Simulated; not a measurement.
A run: WSi2 with a change (uniaxial strain ε_xx = −2.50 %); plane-wave PAW DFT at the PBE level (420 eV), scalar-relativistic without spin-orbit coupling.

Input:

Input:
```yaml
crystal:
  lattice:
    - [-1.5740927475, 1.6144541, 3.9348653663]
    - [1.5740927475, -1.6144541, 3.9348653663]
    - [1.5740927475, 1.6144541, -3.9348653663]
  atoms:
    - { symbol: Si, position: [0.6654808766, 0.6654808766, 0] }
    - { symbol: Si, position: [0.3345191234, 0.3345191234, 0] }
    - { symbol: W, position: [0, 0, 0] }
basis: { ecutwfc: 420, ecutrho_ratio: 4, xc_grid: 2, fft_grid_basis: typed }
kpoints: { mp_grid: { grid: [25, 25, 25] } }
hamiltonian:
  xc: pbe
  dispersion: none
  pseudopotentials: { kind: paw }
scf: { occupations: { method: fermi_dirac, width: 0.1 }, convergence: { dr2_threshold: 0.0000000003 } }
relax: { f_tol: 0.005, max_steps: 50 }
output: { forces: true, stress: true }
checkpoint: { write: state.ck, write_every: 1000 }
```

Output (explanatory and most iteration lines left out):

```
Relaxation: its limit of steps is 50 (relax.max_steps)
Pseudopotential: Si, paw, valence charge 4
Pseudopotential: W, paw, valence charge 14
Crystal: 3 atoms, lattice volume = 39.999 Å³
Basis set: ecut = 420 eV, 777 PW (Γ), exchange–correlation on 64×64×64 points (8 copies of the dense FFT grid, shifted against one another)
Bands: 15, of which v1, the nominal top of the filled ones, is band 11 counted from 1 (10 counted from 0)
Symmetry: 8 space group operations
Space group: Immm (ITA 71), of the structure as read, at distance tolerance 3.4e-5 Å
k-points: 2197 of 15625
Functional: x = pbe(κ = 0.804, μ = 0.2195149727645171), c = pbe(β = 0.06672455060314922)
SCF iter   1: F=—  HF=-11657.430248 eV  |F-HF|=—  |Δ(HF+E_count)|=         —  Δρ=3.49e-3  dr2=2.30e-3  ethr=1.77e-3  ⟨swp⟩=5.0  Hψ=190837  notcnv=0
SCF iter   2: F=—  HF=-11657.430464 eV  |F-HF|=—  |Δ(HF+E_count)|=   2.16e-4  Δρ=2.00e-3  dr2=9.10e-4  ethr=1.05e-5  ⟨swp⟩=1.0  Hψ=50577  notcnv=0
SCF 1 converged in 7 iterations: F = -11657.430511 eV  dr2 = 1.73e-11
relax step   1: F+E_penalty+E_count = -11657.43051053 eV  Δ(F+E_penalty+E_count) = +0.000e0 eV  max|allowed force component| = 6.805e-2 eV/Å  Δτ_max = 0.0000 Å  (7 SCF iters, accepted)
Crystal: 3 atoms, lattice volume = 39.999 Å³
SCF iter   1: F=—  HF=-11657.430745 eV  |F-HF|=—  |Δ(HF+E_count)|=         —  Δρ=2.49e-4  dr2=5.25e-5  ethr=2.36e-7  ⟨swp⟩=2.0  Hψ=128005  notcnv=0
SCF iter   2: F=—  HF=-11657.430740 eV  |F-HF|=—  |Δ(HF+E_count)|=   4.54e-6  Δρ=1.37e-4  dr2=1.56e-5  ethr=2.36e-7  ⟨swp⟩=1.0  Hψ=33012  notcnv=0
SCF 2 converged in 5 iterations: F = -11657.430736 eV  dr2 = 1.82e-10
relax step   2: F+E_penalty+E_count = -11657.43073551 eV  Δ(F+E_penalty+E_count) = -2.250e-4 eV  max|allowed force component| = 1.088e-2 eV/Å  Δτ_max = 0.0029 Å  (5 SCF iters, accepted)
Crystal: 3 atoms, lattice volume = 39.999 Å³
SCF iter   1: F=—  HF=-11657.430737 eV  |F-HF|=—  |Δ(HF+E_count)|=         —  Δρ=4.74e-5  dr2=1.92e-6  ethr=8.67e-8  ⟨swp⟩=2.2  Hψ=83232  notcnv=0
SCF iter   2: F=—  HF=-11657.430742 eV  |F-HF|=—  |Δ(HF+E_count)|=   4.47e-6  Δρ=2.57e-5  dr2=5.48e-7  ethr=8.73e-9  ⟨swp⟩=1.0  Hψ=50531  notcnv=0
SCF 3 converged in 4 iterations: F = -11657.430741 eV  dr2 = 2.73e-10
relax step   3: F+E_penalty+E_count = -11657.43074143 eV  Δ(F+E_penalty+E_count) = -5.924e-6 eV  max|allowed force component| = 2.193e-5 eV/Å  Δτ_max = 0.0005 Å  (4 SCF iters, accepted)
SCF converged after 4 iterations
Free energy (F): -11657.430741 eV
Internal energy: -11657.418883 eV  (E = F + TS)
E sigma→0 (E₀):  -11657.424812 eV
Entropy (-TS):   -0.011859 eV (-3.953 meV/atom)
Fermi energy:    17.000411 eV
--- Forces (eV/Å), atoms counted from 1 ---
  atom   1  Si     0.00000000     0.00000000     0.00002193
  atom   2  Si     0.00000000     0.00000000    -0.00002193
  atom   3  W      0.00000000     0.00000000     0.00000000
--- Stress (GPa, compression-positive) ---
       11.114287       0.000000       0.000000
        0.000000       3.256492       0.000000
        0.000000       0.000000       2.573399
  P = ⅓ Tr σ = 5.6481 GPa (56.481 kbar)
--- Relaxed structure (3 steps of the walk, 3 accepted, 0 SCFs on fresh bases) ---
  atoms:
    - { symbol: Si, position: [0.6659124334031675, 0.6659124334031675, 7.965608398034416e-38] }
    - { symbol: Si, position: [0.3340875665968327, 0.3340875665968327, -1.5931216796068837e-37] }
    - { symbol: W, position: [3.6738306449520447e-20, 3.6738306449520447e-20, 7.965608398034416e-38] }
```

No phonon test of stability was made. All final runs are without spin polarisation. The cell was made from WSi$_{2}$ (space group I4/mmm, No. 139) by this change: uniaxial strain ε_xx = −2.50 %.
